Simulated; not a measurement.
# 5 layers of MoTe2, started at parallel, no shift (MoTe2 trigonal-prismatic (1H); facing Te atop Te, which symmetry holds and which is mostly a maximum against sliding)

Computed with PBE+D3(BJ) (plane waves to 420 eV, PAW). Spin–orbit coupling is left out; the runs are not spin-polarised; with elements this heavy it can move edges by tenths of an eV. Its k-point mesh 9×9×1, Fermi–Dirac width 0.01 eV. A dipole correction is on.

| Item | Value |
|---|---|
| gap between facing atomic planes | 4.00, 3.99, 3.99, 4.00 Å |
| step of the vacuum level across the stack (top less bottom) | 0.00 eV |
| PBE gap over the mesh and listed points off it | 1.00 eV, indirect (lowest direct gap 1.13 eV) |
| valence and conduction edges under the vacuum level of the lower face | 4.79 and 3.79 eV |

```xyz
15
Lattice="3.5036 0.0000 0.0000 -1.7518 3.0342 0.0000 0.0000 0.0000 48.5000" Properties=species:S:1:pos:R:3 pbc="T T T"
Te     1.7518     1.0114     7.1816
Mo     0.0000     2.0228     8.9980
Te     1.7518     1.0114    10.8149
Te     1.7518     1.0114    14.8108
Mo     0.0000     2.0228    16.6270
Te     1.7518     1.0114    18.4431
Te     1.7518     1.0114    22.4332
Mo     0.0000     2.0228    24.2493
Te     1.7518     1.0114    26.0653
Te     1.7518     1.0114    30.0576
Mo     0.0000     2.0228    31.8736
Te     1.7518     1.0114    33.6897
Te     1.7518     1.0114    37.6852
Mo     0.0000     2.0228    39.5022
Te     1.7518     1.0114    41.3187
```
